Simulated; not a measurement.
Structures of equal composition on the (0001) surface of 4H silicon carbide (Si plane on top): (√3x√3)R30° B adatom at H3; (√3x√3)R30° B adatom at T4. The slabs share one bottom face, and each structure is named by its start. These are constructed structures in small cells; real faces may alloy, dewet or reconstruct in larger ones, and not all known structures of the face are among them. Slabs of about 10 Å, Fermi-Dirac smearing of 0.025 eV. Bottom of the slabs: H caps. Relaxed from the named starts with such symmetry as they have, on meshes of like density; energies extrapolated to zero smearing; spin only where a row says so; no spin-orbit coupling, no U. Brackets mark spin-polarised runs, whose order is one that fits the cell. Where a second, spin-polarised start was run, the lower counts.

All values below come from HSE06, at the PBE geometry (plane waves to 420 eV, PAW).

### Question
Order them by energy per 1x1 cell (lowest first) at the level HSE06, at the PBE geometry.

### Answer
(√3x√3)R30° B adatom at T4 (0.000 eV), (√3x√3)R30° B adatom at H3 (0.627 eV)
